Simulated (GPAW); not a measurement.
Worked example: self-consistent single point of YSF (P4/nmm, 6 atoms in the cell) in GPAW.

Method of the run: PBEsol, GPAW PAW datasets PBEsol (made by gpaw-setup) (plane waves; GPAW 25.7.0).

The change in words: lattice scaled by 0.98. Reference geometry:
```xyz
6
Lattice="3.7647 0.0000 0.0000 0.0000 3.7647 0.0000 0.0000 0.0000 6.8117" Properties=species:S:1:pos:R:3 pbc="T T T"
Y      0.0000     1.8823     1.5478
Y      1.8823     0.0000     5.2638
S      0.0000     1.8823     4.3974
S      1.8823     0.0000     2.4143
F      0.0000     0.0000     0.0000
F      1.8823     1.8823     0.0000
```

Reference input (self-consistent single point, DFT PBEsol, plane waves, GPAW PAW datasets PBEsol (made by gpaw-setup)): mode = pw; ecut = 950 eV; xc = PBEsol; kpts = 6 6 4; mesh shift (steps) = 0 0 0; occupations.name = fermi-dirac; occupations.width = 0 eV; nbands = -6; convergence.density = 1e-05 e/electron; convergence.energy = 1e-05 eV/electron; convergence.bands = -4; symmetry.symmorphic = false. This run's input differs from it in these lines:

```diff
@@ -5,11 +5,11 @@
 atoms = Atoms(['Y', 'Y', 'S', 'S', 'F', 'F'],
-              cell=[[3.764689, 0.000000, 0.000000],
-                    [0.000000, 3.764689, 0.000000],
-                    [0.000000, 0.000000, 6.811651]],
-              positions=[[0.000000, 1.882345, 1.547811],
-                         [1.882345, 0.000000, 5.263840],
-                         [0.000000, 1.882345, 4.397398],
-                         [1.882345, 0.000000, 2.414253],
+              cell=[[3.689395, 0.000000, 0.000000],
+                    [0.000000, 3.689395, 0.000000],
+                    [0.000000, 0.000000, 6.675418]],
+              positions=[[0.000000, 1.844698, 1.516855],
+                         [1.844698, 0.000000, 5.158563],
+                         [0.000000, 1.844698, 4.309450],
+                         [1.844698, 0.000000, 2.365968],
                          [0.000000, 0.000000, 0.000000],
-                         [1.882345, 1.882345, 0.000000]],
+                         [1.844698, 1.844698, 0.000000]],
               pbc=True)
```

Log, with long lists cut:

```
     iter     time        total  log10-change:
                         energy   eigst   dens
iter:   1 --:--:--   -42.575540   +0.26
iter:   2 --:--:--   -42.270297   -0.61  -1.17
iter:   3 --:--:--   -41.305914   -0.54  -1.21
iter:   4 --:--:--   -41.329651   -0.93  -1.48
iter:   5 --:--:--   -41.498173   -0.97  -1.60
   [... 5 lines left out ...]
iter:  11 --:--:--   -41.328452   -3.50  -2.77
iter:  12 --:--:--   -41.325453   -2.70  -2.62
iter:  13 --:--:--   -41.324888   -3.86  -2.91
iter:  14 --:--:--   -41.324767   -4.31  -3.24
iter:  15 --:--:--   -41.324771c  -4.69  -3.58
iter:  16 --:--:--   -41.324764c  -4.80  -3.58
iter:  17 --:--:--   -41.324761c  -5.34  -3.61
iter:  18 --:--:--   -41.324780c  -4.66  -3.63
iter:  19 --:--:--   -41.324767c  -5.43  -3.72
   [... 6 lines left out ...]
iter:  26 --:--:--   -41.324759c  -6.92  -4.47
iter:  27 --:--:--   -41.324759c  -6.59  -4.47
iter:  28 --:--:--   -41.324759c  -6.99  -4.69
iter:  29 --:--:--   -41.324759c  -6.84  -4.72
iter:  30 --:--:--   -41.324759c  -7.63c -4.78
iter:  31 --:--:--   -41.324759c  -7.68c -4.91
iter:  32 --:--:--   -41.324759c  -7.79c -4.98
iter:  33 --:--:--   -41.324759c  -7.20  -4.91
iter:  34 --:--:--   -41.324759c  -8.26c -5.07c
Converged after 34 iterations.

Dipole moment: (0.000010, 0.000010, -0.000000) |e|*Ang

Energy contributions relative to reference atoms: (reference = -211167.302394)

Kinetic:        +45.740575
Potential:      -45.251187
External:        +0.000000
XC:             -41.468779
Entropy (-ST):   +0.000000
Local:           -0.345368
SIC:             +0.000000
--------------------------
Free energy:    -41.324759
Extrapolated:   -41.324759

Showing only first 2 kpts
 Kpt  Band  Eigenvalues  Occupancy
  0    22      7.81769    2.00000
  0    23      7.81769    2.00000
  0    24      8.85518    0.00000
  0    25     10.80681    0.00000

  1    22      7.77724    2.00000
  1    23      7.77724    2.00000
  1    24      9.08061    0.00000
  1    25     10.46908    0.00000

Fermi level: 8.33644

Gap: 1.037 eV
Transition (v -> c):
   [... lines left out ...]
  0 Y     0.00000    0.00000   -0.05143
  1 Y     0.00000    0.00000    0.05143
  2 S     0.00000    0.00000   -0.23967
  3 S     0.00000    0.00000    0.23967
  4 F    -0.00000    0.00000    0.00000
  5 F    -0.00000    0.00000    0.00000

Stress tensor:
    -0.025648     0.000000     0.000000
     0.000000    -0.025648     0.000000
     0.000000     0.000000    -0.023291
Stress (GPa, Voigt): [-4.1092 -4.1092 -3.7317  0.      0.      0.    ]
```

The run converged in 34 iterations. GPAW prints stress with tension positive. Against the reference run the free energy rises by 4.6 meV/atom, the largest force goes from 0.122 to 0.240 eV/Å and the gap on the mesh goes from 1.205 to 1.037 eV.

At such cutoffs GPAW's stress carries a finite-basis (Pulay) error, which enters relaxed cells too; its log prints stress with tension positive.

The starting cell comes from a database of computed structures (which also holds hypothetical and non-ambient phases and stackings), without a prior relaxation at this level. Its lattice was rescaled by a random factor within 2.5 % of one. For this run, on top of that: lattice scaled by 0.98.

Cost on one core of a shared machine: roughly 5 min.
